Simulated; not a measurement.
CaF2, point defects

The parent structure is an 18-atom supercell of CaF$_{2}$ in the fluorite structure (space group Fm-3m, No. 225; a = 5.511 Å) at its relaxed geometry.

One neutral defect a cell, atoms relaxed at fixed cell.

Level of theory: PBE, PAW, cutoff 420 eV, scalar-relativistic without spin-orbit coupling.

```csv
case,largest displacement of a host atom from its site in the perfect cell,pressure,gap of the supercell
perfect supercell,–,0.0 GPa,7.14 eV
"O on a F site, symmetric start (arrangement A)",0.06 Å,0.7 GPa,0.65 eV
Sc on a Ca site (arrangement B),0.05 Å,-1.4 GPa,zero
Sc on a Ca site (arrangement A),0.05 Å,-1.4 GPa,zero
O on a F site (arrangement B),0.12 Å,0.6 GPa,0.76 eV
```

Other magnetic orders, which the real material may have, were not ruled out. The cell is small, so the values are those of an ordered compound at a high defect concentration; dilute-limit values will differ. Defects with a symmetric start kept the site's symmetry and may sit on a saddle; the others started slightly shaken.
